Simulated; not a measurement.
Base system: PtS₂ in the CdI2 type structure (space group P-3m1, No. 164; a = 3.584 Å, c = 4.657 Å; layered, stacked along the Cartesian z axis). Axes: x lies along a and z along c of the hexagonal cell.

Computed with PBE-D3(BJ), no spin-orbit coupling.

Strains are applied to the cell and any free atomic positions relax.

One change was made to it. Results:

| quantity | base | after |
|---|---|---|
| energy relative to the base (free energy F) | 0 meV/atom | +0.4 meV/atom |
| pressure (mean of the normal stresses, compression positive) | 0.0 GPa | -0.5 GPa |
| band gap | zero | 0.11 eV |

**Question.** What was done to the base?
A. uniaxial strain ε_zz = −2.50 %
B. uniaxial strain ε_zz = −0.50 %
C. uniaxial strain ε_zz = +1.50 %
D. uniaxial strain ε_zz = +2.50 %
E. uniaxial strain ε_zz = +2.00 %

**Answer.** C, uniaxial strain ε_zz = +1.50 %. For comparison, the band gap in the other runs: uniaxial strain ε_zz = −2.50 % gives zero; uniaxial strain ε_zz = −0.50 % gives zero; uniaxial strain ε_zz = +2.00 % gives 0.16 eV; uniaxial strain ε_zz = +2.50 % gives 0.20 eV.

Spin-orbit coupling, missing from the scalar runs, can matter with Pt. Whether these cells are dynamically stable was not tested. All final runs are without spin polarisation. A zero or small gap of PtS2 can be the functional's error rather than a property of the material.
